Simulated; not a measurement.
Energy of CdTe in a hypothetical PtS-type structure (space group No. 131) less that of zinc-blende CdTe, by level of theory

No measured value is used here.

| level (code) | value (meV/atom) |
|---|---|
| PBE | ? |
| PBEsol | 363 |
| PBE-D3(BJ) | 358 |

Some entries are withheld; supply them.


- PBE, value (meV/atom): 341

Each level is taken at its own relaxed cell. The program's density-functional and Hartree–Fock values are scalar-relativistic unless marked +SOC, with PAW data made under PBE.
